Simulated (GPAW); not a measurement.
```yaml
crystal:
  lattice:
    - [2.78679, 0.00000, 0.00000]
    - [0.00000, 2.78679, 0.00000]
    - [0.00000, 0.00000, 2.78679]
  atoms:
    - { symbol: Fe, position: [0.00000, 0.00000, 0.00000], spin: 4.0 }
    - { symbol: Co, position: [0.50000, 0.50000, 0.50000], spin: 3.0 }
```
(The spins are starting values, not results.)

Method: PBEsol, GPAW PAW datasets PBEsol (made by gpaw-setup) (plane waves; GPAW).

The set-up and first iterations of a GPAW log for FeCo (Pm-3m, 2 atoms in the cell):

```
Input parameters:
  kpts: {gamma: True,
         size: (16, 16, 16)}
  maxiter: 150
  mode: {ecut: 800.0,
         name: pw}
  nbands: -8
  occupations: {name: methfessel-paxton,
                order: 0,
                width: 0.05}
  spinpol: True
  symmetry: {symmorphic: False,
             tolerance: 0.0005}
  xc: PBEsol

species:
  Fe:
    name: Iron
    Z: 26.0
    valence: 8
    core: 18
    charge: 0.0
    file: Fe.PBEsol.gz

    # Using partial waves for Fe as LCAO basis

  Co:
    name: Cobalt
    Z: 27.0
    valence: 9
    core: 18
    charge: 0.0
    file: Co.PBEsol.gz

    # Using partial waves for Co as LCAO basis

Reference energy: -72456.010092  # eV

Spin-polarized calculation.
Initial magnetic moment: 7.000000

Convergence criteria:
 Maximum [total energy] change in last 3 cyles: 0.0005 eV / valence electron
 Maximum integral of absolute [dens]ity change: 0.0001 electrons / valence electron
   [... lines left out ...]

Occupation numbers: Methfessel-Paxton:
  width: 0.0500  # eV
  order: 0

Eigensolver

Densities:
  Coarse grid: 20*20*20 grid
  Fine grid: 40*40*40 grid
  Total Charge: 0.000000

Density mixing:
  Method: difference
  Backend: pulay
  Linear mixing parameter: 0.05
  old densities: 5
  Damping of long wavelength oscillations: 50

Hamiltonian:
  XC and Coulomb potentials evaluated on a 40*40*40 grid
  External potential:
    NoExternalPotential

XC parameters: PBEsol with 2 nearest neighbor stencil

Number of atoms: 2
Number of atomic orbitals: 18
Number of bands in calculation: 20
Number of valence electrons: 17
Bands to converge: occupied

Density initialized from atomic densities
  18 bands from LCAO basis set
  2 bands from random numbers

Atomic positions and initial magnetic moments

Positions:
   0 Fe     0.000000    0.000000    0.000000    ( 0.0000,  0.0000,  4.0000)
   1 Co     1.393396    1.393396    1.393396    ( 0.0000,  0.0000,  3.0000)

Unit cell:
           periodic     x           y           z      points  spacing
  1. axis:    yes    2.786792    0.000000    0.000000    20     0.1393
  2. axis:    yes    0.000000    2.786792    0.000000    20     0.1393
  3. axis:    yes    0.000000    0.000000    2.786792    20     0.1393

  Lengths:   2.786792   2.786792   2.786792
  Angles:   90.000000  90.000000  90.000000

Effective grid spacing dv^(1/3) = 0.1393
     iter     time        total  log10-change:  magmom
                         energy   eigst   dens
iter:   1 --:--:--   -18.225282                   +7.0109
iter:   2 --:--:--   -18.656259   -1.23  -1.46    +5.5044
iter:   3 --:--:--   -18.710780   -2.09  -1.51    +4.5829
iter:   4 --:--:--   -18.731635   -2.44  -1.74    +4.4854
iter:   5 --:--:--   -18.726139   -3.19  -1.80    +4.4844
iter:   6 --:--:--   -19.386864   -2.02  -1.90    +4.4641
iter:   7 --:--:--   -18.768130   -2.08  -1.49    +4.4618
iter:   8 --:--:--   -18.741621   -3.37  -2.23    +4.4514
iter:   9 --:--:--   -18.740407   -4.49  -2.71    +4.4435
iter:  10 --:--:--   -18.740421c  -5.18  -3.12    +4.4352
iter:  11 --:--:--   -18.741226c  -4.95  -3.12    +4.4285
iter:  12 --:--:--   -18.740383c  -4.69  -2.94    +4.4297
iter:  13 --:--:--   -18.740372c  -5.92  -3.48    +4.4292
iter:  14 --:--:--   -18.740461c  -6.65  -4.16c   +4.4285
iter:  15 --:--:--   -18.740626c  -5.56  -3.96    +4.4231
iter:  16 --:--:--   -18.740647c  -6.96  -3.23    +4.4219
iter:  17 --:--:--   -18.740681c  -7.36  -3.19    +4.4213
iter:  18 --:--:--   -18.740722c  -7.56c -3.15    +4.4214
iter:  19 --:--:--   -18.740870c  -6.74  -3.11    +4.4213
iter:  20 --:--:--   -18.740504c  -5.74  -3.02    +4.4214
iter:  21 --:--:--   -18.740457c  -6.21  -3.46    +4.4214
iter:  22 --:--:--   -18.740455c  -7.81c -3.96    +4.4213
iter:  23 --:--:--   -18.740410c  -6.14  -3.94    +4.4194
iter:  24 --:--:--   -18.740533c  -6.07  -3.59    +4.4234
   [... lines left out ...]
```

Question: How does the run end?

Answer: The run converged in 58 iterations. Convergence of the loop says nothing yet on basis, mesh or lower states. It ends on: free energy E − TS (from the program's reference atoms) -18.7415 eV; Fermi level (on the code's own zero) 11.13 eV; pressure 5.36 GPa; size of the cell's spin moment 4.42 μB; site moments (μB, in the program's spheres or projections) Fe 2.68, Co 1.79. The log goes on:

```
iter:  39 --:--:--   -18.740629c  -6.89  -3.09    +4.4206
iter:  40 --:--:--   -18.740645c  -7.71c -3.14    +4.4210
iter:  41 --:--:--   -18.740634c  -7.76c -3.15    +4.4214
   [... lines left out ...]
iter:  47 --:--:--   -18.740513c  -6.40  -3.34    +4.4252
iter:  48 --:--:--   -18.740322c  -5.09  -4.44c   +4.4162
iter:  49 --:--:--   -18.740543c  -5.41  -3.04    +4.4233
iter:  50 --:--:--   -18.740543c  -7.43c -3.60    +4.4231
iter:  51 --:--:--   -18.740537c  -8.27c -3.57    +4.4231
iter:  52 --:--:--   -18.740536c  -9.21c -3.62    +4.4231
iter:  53 --:--:--   -18.740538c  -9.13c -3.63    +4.4231
iter:  54 --:--:--   -18.740520c  -7.19  -3.61    +4.4231
iter:  55 --:--:--   -18.740513c  -7.26  -3.91    +4.4231
iter:  56 --:--:--   -18.740522c  -7.22  -4.50c   +4.4231
iter:  57 --:--:--   -18.740515c  -7.10  -3.84    +4.4232
iter:  58 --:--:--   -18.740514c  -8.36c -4.96c   +4.4231
Converged after 58 iterations.

Dipole moment: (-0.000000, -0.000000, -0.000000) |e|*Ang

Total magnetic moment: (0.000000, 0.000000, 4.423093)
Local magnetic moments:
   0 Fe ( 0.000000,  0.000000,  2.682890)
   1 Co ( 0.000000,  0.000000,  1.789534)

Energy contributions relative to reference atoms: (reference = -72456.010092)

Kinetic:        +20.995859
Potential:      -17.005008
External:        +0.000000
XC:             -22.754717
Entropy (-ST):   -0.002021
Local:           +0.024363
SIC:             +0.000000
--------------------------
Free energy:    -18.741524
Extrapolated:   -18.740514

Spin contamination: 0.098628 electrons
Showing only first 2 kpts
                      Up                     Down
 Kpt  Band  Eigenvalues  Occupancy  Eigenvalues  Occupancy
  0     6      9.20077    1.00000     11.86976    0.00000
  0     7      9.20077    1.00000     11.86976    0.00000
  0     8     10.38929    1.00000     12.78255    0.00000
   [... lines left out ...]
  1     8     10.31960    1.00000     12.69069    0.00000
  1     9     10.31960    1.00000     12.69069    0.00000

Fermi level: 11.12850

No gap
No difference between direct/indirect transitions
Energy (eV): -18.740514

Forces in eV/Ang:
  0 Fe   -0.00000   -0.00000   -0.00000
  1 Co   -0.00000   -0.00000   -0.00000

Stress tensor:
    -0.033454     0.000000     0.000000
     0.000000    -0.033454     0.000000
     0.000000     0.000000    -0.033454
Stress (GPa, Voigt): [-5.36 -5.36 -5.36  0.    0.    0.  ]
```

For comparison: a first run (DFT PBE, plane waves, GPAW PAW datasets PBE (gpaw-data 1.0.1)) was changed to give this one (xc: PBE → PBEsol; potentials: GPAW PAW datasets PBEsol (made by gpaw-setup)), and from it to this one the pressure goes from 15.24 to 5.36 GPa and the size of the net moment hardly changes (2.22 to 2.21 μB/atom).

The starting cell comes from a database of computed structures (which also holds hypothetical and non-ambient phases and stackings), without a prior relaxation at this level. Its lattice was rescaled by a random factor within 2.5 % of one. The magnetic order is the one reached from the typed start; others were not searched systematically. With a pressure of about 5 GPa the cell is away from its equilibrium volume at this level.

The run was DFT PBEsol, plane waves, GPAW PAW datasets PBEsol (made by gpaw-setup). Main settings of its input:

- spinpol = true
- mode = pw
- ecut = 800 eV
- xc = PBEsol
- kpts = 16 16 16
- mesh shift (steps) = 0 0 0
- occupations.name = methfessel-paxton
- occupations.width = 0.05 eV
- occupations.order = 0
- nbands = -8
- symmetry.symmorphic = false
- symmetry.tolerance = 0.0005
